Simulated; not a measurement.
Starting structure for the (0001) surface of wurtzite AlN, Al-terminated, OH on every top atom (bottom of the slab: 3 H on 4 bottom sites).

```
CELL_PARAMETERS angstrom
      6.26051     0.00000     0.00000
     -3.13025     5.42176     0.00000
      0.00000     0.00000    30.50000
ATOMIC_POSITIONS crystal
  N  0.33333 0.16667 0.30327
  N  0.83333 0.16667 0.30327
  N  0.33333 0.66667 0.30327
  N  0.83333 0.66667 0.30327
  Al 0.16667 0.33333 0.32276
  Al 0.66667 0.33333 0.32276
  Al 0.16667 0.83333 0.32276
  Al 0.66667 0.83333 0.32276
  N  0.16667 0.33333 0.38553
  N  0.66667 0.33333 0.38553
  N  0.16667 0.83333 0.38553
  N  0.66667 0.83333 0.38553
  Al 0.33333 0.16667 0.40502
  Al 0.83333 0.16667 0.40502
  Al 0.33333 0.66667 0.40502
  Al 0.83333 0.66667 0.40502
  N  0.33333 0.16667 0.46780
  N  0.83333 0.16667 0.46780
  N  0.33333 0.66667 0.46780
  N  0.83333 0.66667 0.46780
  Al 0.16667 0.33333 0.48729
  Al 0.66667 0.33333 0.48729
  Al 0.16667 0.83333 0.48729
  Al 0.66667 0.83333 0.48729
  N  0.16667 0.33333 0.55006
  N  0.66667 0.33333 0.55006
  N  0.16667 0.83333 0.55006
  N  0.66667 0.83333 0.55006
  Al 0.33333 0.16667 0.56955
  Al 0.83333 0.16667 0.56955
  Al 0.33333 0.66667 0.56955
  Al 0.83333 0.66667 0.56955
  N  0.33333 0.16667 0.63233
  N  0.83333 0.16667 0.63233
  N  0.33333 0.66667 0.63233
  N  0.83333 0.66667 0.63233
  Al 0.16667 0.33333 0.65182
  Al 0.66667 0.33333 0.65182
  Al 0.16667 0.83333 0.65182
  Al 0.66667 0.83333 0.65182
  H  0.33333 0.16667 0.26786
  H  0.83333 0.16667 0.26786
  H  0.33333 0.66667 0.26786
  O  0.16667 0.33333 0.71313
  H  0.29126 0.33333 0.73214
  O  0.66667 0.33333 0.71313
  H  0.79126 0.33333 0.73214
  O  0.16667 0.83333 0.71313
  H  0.29126 0.83333 0.73214
  O  0.66667 0.83333 0.71313
  H  0.79126 0.83333 0.73214
```

Method: PBE (plane waves to 420 eV, PAW).

Slab: 51 atoms, 14.2 Å thick at the start with caps and adatoms; k 4x4x1, smearing 0.025 eV, dipole-corrected; 8 atoms held, the rest relaxed; no symmetry held; spin-polarised, no spin-orbit, no U. Held atoms (counted from 1): 9, 10, 11, 12, 13, 14, 15, 16.

Question: Which atoms move most when this structure relaxes, how far, and what energy is gained?

Answer: the energy falls by 1.04 eV. The run ends with a moment of 1.0 μB a cell, a value that depends on the mesh. It is one candidate, not shown to be the stable structure of the face. Moves over a fifth of the largest (Å, atoms counted from 1):

| atom | Δx | Δy | Δz |
|---|---|---|---|
| H45 | -0.14 | 0.37 | -0.18 |
| H47 | -0.14 | 0.37 | -0.18 |
| H49 | -0.14 | 0.37 | -0.18 |
| H51 | -0.14 | 0.37 | -0.18 |
| O44 | -0.10 | -0.06 | -0.06 |
| O48 | -0.10 | -0.06 | -0.06 |
| O46 | -0.10 | -0.06 | -0.06 |
| O50 | -0.10 | -0.06 | -0.06 |

Path of the relaxation:

```
step  E − E_final (eV)
----  ----------------
1                1.039
3                0.037
4                0.031
7                0.018
8                0.015
10               0.002
11               0.000
13               0.000
```
